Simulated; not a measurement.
GaSb under load (space group Imm2), r2SCAN with spin-orbit coupling, rigid bands run with an electronic-structure code. Condition of this run: biaxial stress in (110) of 1.8 GPa (compression positive) (the target of the relaxation). Band gap 0.33 eV, N_c = 6.52e18 cm⁻³ and N_v = 1.66e18 cm⁻³ at 300 K, conductivity masses along x (a = (0.04, 3.06, 2.99) Å; b = (3.06, 0.04, 2.99) Å; c = (3.09, 3.09, 0.00) Å) of 0.136 mₑ (electrons) and 0.184 mₑ (holes). Take k_BT = 0.02585 eV.

Problem. A film of it is 8 nm thick, with its normal along the direction named. Estimate the confinement energies in an infinite well.

Solution. ħ²π²/(2m t²) = 0.376 eV·nm²/(m/mₑ × t²) gives 43.2 meV for electrons and 31.9 meV for holes, so the gap would widen to about 0.41 eV. Finite barriers and nonparabolic bands lower this, and with several valleys or bands the heaviest mass along the normal sets the lowest level, not this average.

Problem. Find the intrinsic carrier density and the intrinsic Fermi level.

Solution. n_i = √(N_c N_v) exp(−E_g/2k_BT) = 3.29e18 × exp(−6.38) = 5.6e15 cm⁻³. The level lies (k_BT/2) ln(N_v/N_c) = -18 meV from mid-gap (positive towards the conduction band). Each 0.1 eV added to the gap lowers n_i by a factor of 6.9.

Problem. What thermal injection velocity √(2k_BT/πm) limits a ballistic channel along the direction named?

Solution. 1.46e7 cm/s for electrons and 1.25e7 cm/s for holes, a ratio of √(m_h/m_e) = 1.16, for dilute carriers.

Rigid bands with the computed gap; masses take one relaxation time for all states. Geometry: cell and atoms relaxed with PBEsol.
